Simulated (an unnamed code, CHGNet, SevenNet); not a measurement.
# How the volume per atom of GaAsO4 (P3₁21, No. 152) moves with the method

No measured value is used here.

```json
[
 {"level (code)": "CHGNet 0.3.0 (CHGNet)", "value (Å³/atom)": "[?]"},
 {"level (code)": "CHGNet-r²SCAN (CHGNet)", "value (Å³/atom)": "13.22"},
 {"level (code)": "SevenNet-l3i5 (SevenNet)", "value (Å³/atom)": "14.62"},
 {"level (code)": "LDA (unnamed code)", "value (Å³/atom)": "13.03"},
 {"level (code)": "PBE (unnamed code)", "value (Å³/atom)": "14.64"},
 {"level (code)": "PBEsol (unnamed code)", "value (Å³/atom)": "[?]"},
 {"level (code)": "r²SCAN (unnamed code)", "value (Å³/atom)": "13.76"}
]
```

Q: Some entries are withheld; supply them.

A: 
- CHGNet 0.3.0 (CHGNet), value (Å³/atom): 14.37
- PBEsol (unnamed code), value (Å³/atom): 13.83

CHGNet 0.3.0, CHGNet-r²SCAN, SevenNet-l3i5, LDA, PBE, PBEsol, r²SCAN: the relaxation could not lower the start's symmetry, so the cell can be a saddle point above a distorted one. Cutoffs differ between the levels. The unnamed code's density-functional and Hartree–Fock values are scalar-relativistic unless marked +SOC, with PAW data made under PBE.

Machine-learned potentials (CHGNet 0.3.0, CHGNet-r²SCAN, SevenNet-l3i5) are trained on DFT data, which may include these solids.
